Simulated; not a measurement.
Results of r²SCAN (plane waves, PAW) for MgO2H2 (P-3m1, No. 164).

Settings: plane-wave cutoff 560 eV, 12×12×8 k mesh (along the axes of the cell as run), Fermi–Dirac smearing 0.01 eV, scalar-relativistic PAW data made under PBE.

Shape and atoms are relaxed at each volume.

Pressure at four volumes; x = ln(V/8.011 Å³). One pressure is withheld.

```
V (Å³/atom)        x  P (GPa)
-----------  -------  -------
7.691        -0.0408        ?
7.851        -0.0202     1.02
8.011         0.0000    -0.01
8.332         0.0393    -1.51
```

### Question
Pass a parabola P(x) through the three rows shown, estimate the bulk modulus and its pressure derivative near zero pressure, and predict the withheld pressure.

### Answer
Slopes between the rows: (-0.01 − (1.02))/(0.0000 − (-0.0202)) = -50.99 and (-1.51 − (-0.01))/(0.0393 − (0.0000)) = -38.17 GPa. Their difference over the span 0.0595 is c = 12.82/0.0595 = 215.5 GPa, so P(x) = 1.02 + (-50.99)(x − (-0.0202)) + 215.5 (x − (-0.0202))(x − (0.0000)). At the middle row B = −dP/dx = −[-50.99 + 215.5 × 0.0202] = 46.6 GPa, and B′ = dB/dP = 2c/B = 9.2. At x = -0.0408 the parabola gives 2.25 GPa; the run gives 2.24 GPa. The Birch–Murnaghan fit to the energies at all volumes has B0 = 46.4 GPa and B′ = 9.1.

Note: the bulk modulus comes from volumes at which shape and atoms were relaxed.
